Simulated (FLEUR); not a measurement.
Worked example: self-consistent single point of BaTiO3 (P4mm, 5 atoms in the cell) in FLEUR.

Method of the run: FLEUR with PBEsol, all-electron FLAPW (FLEUR), scalar-relativistic valence.

```
CELL_PARAMETERS angstrom
      3.99000     0.00000     0.00000
      0.00000     3.99000     0.00000
      0.00000     0.00000     4.04000
ATOMIC_POSITIONS crystal
  Ba 0.00000 0.00000 0.00000
  Ti 0.50000 0.50000 0.51300
  O  0.50000 0.50000 0.97700
  O  0.00000 0.50000 0.48700
  O  0.50000 0.00000 0.48700
```

Reference input (self-consistent single point, DFT, PBE, all-electron FLAPW (FLEUR), scalar-relativistic valence): Kmax = 4.7 1/bohr; GmaxXC = 14.1 1/bohr; xcFunctional = pbe; jspins = 1; l_soc = F; mode = hist; fermiSmearingEnergy = 0.00183747 Htr; mesh (inpgen div1-3) = 7 7 7; inpgen gamma flag = false; Gmax = 14.1 1/bohr; numbands = 0; maxIterBroyd = 15. This run's input differs from it in these lines:

```diff
@@ -17,2 +17,3 @@
 &comp jspins=1 /
+&exco xctyp='PBEs' /
 &kpt div1=7 div2=7 div3=7 /
@@ -29,3 +30,3 @@
       <coreElectrons ctail="T" frcor="F" kcrel="0" coretail_lmax="0"/>
-      <xcFunctional name="pbe" relativisticCorrections="F"/>
+      <xcFunctional name="PBEs" relativisticCorrections="F"/>
       <magnetism jspins="1"/>
```

Output (repeated stretches shortened):

```
 Iteration:     1   Distance:      24.60428009 me/bohr^3
 Iteration:     2   Distance:      20.63812765 me/bohr^3
 Iteration:     3   Distance:       8.99906481 me/bohr^3
 Iteration:     4   Distance:      10.01646651 me/bohr^3
 Iteration:     5   Distance:       3.81825222 me/bohr^3
   [... 14 lines left out ...]
 Iteration:    20   Distance:       0.00006619 me/bohr^3
 Iteration:    21   Distance:       0.00004749 me/bohr^3
 Iteration:    22   Distance:       0.00001283 me/bohr^3
 Iteration:    23   Distance:       0.00000242 me/bohr^3
 Reset of history
 Run finished successfully
 Stop message:
   Structural relaxation: new displacements generated

[file out, last iteration]
             iter=     24
[...]
          total density-effective poten   -1.5356149517E+04
          total charge density-energy d   -2.6130120620E+02
 Updated energy parameters for spin:           1
[...]
 fermi energy and band-weighting factors:

[...]
FERMIE:
          first approx. to ef    (T=0)  :   0.469319 htr   (energy of the highest occ. eigenvalue)
          number of occ. states  (T=0)  :        800
          first approx. to seigv (T=0)  :  -1.464380 htr
          sum of weights of occ. states :  20.000000
          sum of semicore charge        :   0.000000 e
FERHIS:  Fermi-Energy by histogram:
          bandgap                     :   0.068778 htr
   [... lines left out ...]
          charge neutrality (T=0)     :   0.000000    (zero if the highest occ. eigenvalue is "entirely" occupied)
 Direct bandgap for spin            1 :    7.6334834817578634E-002  Htr
 ---->    free energy=                     -9214.3845046994 htr
   [... lines left out ...]
 TOTAL FORCE FOR ATOM TYPE=  2  X=  3.770   Y=  3.770   Z= -3.718
                       FX_TOT= 0.000000 FY_TOT= 0.000000 FZ_TOT= 0.005275
 TOTAL FORCE FOR ATOM TYPE=  3  X=  3.770   Y=  3.770   Z= -0.176
                       FX_TOT= 0.000000 FY_TOT= 0.000000 FZ_TOT=-0.006135
 TOTAL FORCE FOR ATOM TYPE=  4  X=  0.000   Y=  3.770   Z=  3.718
                       FX_TOT= 0.000000 FY_TOT= 0.000000 FZ_TOT=-0.000372
```

The run converged in 23 iterations. FLEUR gives forces in its relaxation mode, with a further iteration, so its stop message speaks of a relaxation. Against the reference run the gap on the mesh goes from 1.914 to 1.872 eV.

The starting cell has typed, rounded lattice constants, without a prior relaxation at this level. Values depend on the basis (sphere radii, cutoffs, local orbitals), which need not be converged.

Cost on one core of a shared machine: roughly 10 min.
